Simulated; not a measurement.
Consider a periodic stack without vacuum, fcc Al (1 1 1) on beta Si3N4 (0 0 1), two N vacancies in the substrate, one in the third atomic plane from each interface (film strained to the substrate, started from cuts of the bulks and a machine-learned relaxation): substrate slab Si30N38, film Al28, surface cells [[0, 1], [-1, 0]] and [[1, -3], [3, -2]], film strained by +1.3 and +1.3 %, outermost planes NSi/NSi and Al/Al as cut, which need not be the usual terminations and can put a slab off its formula. Its start:

```xyz
96
Lattice="7.6637 0.0000 0.0094 3.8319 6.6370 0.0125 1.9462 -3.2895 24.5943" Properties=species:S:1:pos:R:3 pbc="T T T"
Si     3.5647     3.8523     2.4847
Si     6.0726     4.9978     1.0994
Si     2.4187     1.0636     2.4755
Si     7.8247     2.6695     1.1117
Si     8.9818     5.3635     1.1139
Si     5.4108     1.4640     2.4907
N      3.7994     2.1262     2.4913
N      7.6251     4.3481     1.5358
N      5.1483     4.5423     2.5926
N      2.2748     0.0699     1.1190
N      8.6933     2.0931     2.5900
N      6.3430     1.8239     1.1304
N      2.7736     4.4726     1.1293
N      5.2172    -0.2534     2.5931
Si     3.5988     3.8470     5.5137
Si     5.8219     5.1350     4.0086
Si     2.4066     1.0885     5.5167
Si     7.8561     2.3778     4.0154
Si     9.2144     5.4995     4.0198
Si     5.3925     1.4352     5.5155
N      3.7997     2.1238     5.4953
N      5.1532     4.6449     5.5263
N      2.3778     0.1613     4.0393
N      8.6046     2.0411     5.5374
N      6.2184     1.8849     4.0484
N     10.4638     4.3348     4.0548
N      5.2963    -0.3095     5.5212
Si     3.6234     3.8495     8.4367
Si     6.0450     5.0646     6.9672
Si     2.3664     1.1139     8.4519
Si     7.7830     2.6021     6.9721
Si     9.0426     5.3368     6.9671
Si     5.3635     1.3934     8.4430
N      3.7847     2.1192     8.5214
N      7.6230     4.3330     6.8930
N      5.2034     4.5720     8.4109
N      2.3934     0.1562     6.9935
N      8.6162     2.1244     8.4261
N      6.1969     1.8922     6.9949
N     10.4496     4.3180     6.9928
N      5.1920    -0.3345     8.4043
Si    11.2101     4.0456    11.3847
Si     6.0144     5.0202     9.8863
Si     2.1463     0.9366    11.4254
Si     7.8066     2.6069     9.8952
Si     5.1657    -1.2749     9.8701
Si     5.5760     1.3169    11.4043
N      7.6043     4.3301     9.8831
N      5.1774     4.5455    11.3345
N      2.2751     0.1301     9.8949
N      8.5826     2.1283    11.3768
N      6.2483     1.8150     9.8887
N     10.4549     4.4028     9.8763
N      5.1682    -0.3451    11.3430
Si    11.2013     3.7347    14.2871
Si     2.1077    -1.6593    12.8939
Si     9.9478     1.1243    14.3756
Si     7.7957     2.6161    12.9252
Si     5.1214    -1.2756    12.8806
Si     5.2521     1.3374    14.3145
N      3.7074     2.0349    13.8933
N      7.5503     4.3377    12.8439
N      5.0776     4.4758    14.2589
N      2.1620     0.0707    12.8655
N      8.6103     2.1967    14.3406
N      6.2571     1.8085    12.8625
N     10.3785     4.3685    12.8038
N      5.1977    -0.3624    14.2991
Al     7.7522     0.4085    16.7160
Al     5.5638     2.1176    16.6225
Al    10.6908     3.3118    16.8051
Al     8.1450     3.0210    16.1178
Al    12.9628     4.7756    16.1770
Al     5.3916    -1.0094    16.1609
Al     2.9477     0.2900    16.5879
Al     2.4941    -1.9538    18.7612
Al     7.4089    -1.1849    18.7856
Al     4.7178    -0.0443    18.7358
Al     9.5946     0.9858    18.9745
Al     6.9577     1.8739    18.9276
Al    11.9686     2.7236    19.0947
Al     8.9818     3.7792    18.8365
Al     8.4323     2.2424    21.2582
Al     5.6962     3.1197    21.5929
Al     6.8335    -2.5379    21.1032
Al     4.0153    -1.6570    21.0627
Al     8.9849    -0.7121    21.1428
Al     6.2208     0.3134    21.0456
Al    11.2257     1.1900    21.2268
Al    10.6403    -0.4196    23.3966
Al     7.7879     0.7147    23.4058
Al     5.1771     1.3112    23.8251
Al    10.2488     2.6067    23.3623
Al     7.5160     3.6685    23.8580
Al     8.2164    -2.0341    23.8404
Al     5.6899    -1.2677    23.2197
```

The start was prepared with a machine-learned potential, and the result is one local minimum, with the in-plane cell held and forces under 0.04 eV/Å; the film can end far from its bulk form.

These are PBE (plane waves to 420 eV, PAW) values and carry that method's errors. No spin–orbit coupling; the runs are not spin-polarised; PBE gaps are too small against experiment. Its k-point mesh 4×4×1, Fermi–Dirac width 0.05 eV.

**Question.** Predict the relaxed interface.

**Answer.** interface area: 50.9 Å²
period: 24.69 Å
gaps between the outermost planes at the two interfaces: 1.66 and 1.83 Å
Al–Si contacts across the interfaces within 1.22 times the sum of covalent radii: 9, mean 2.61 Å
Al–N contacts across the interfaces within 1.22 times the sum of covalent radii: 6, mean 1.90 Å
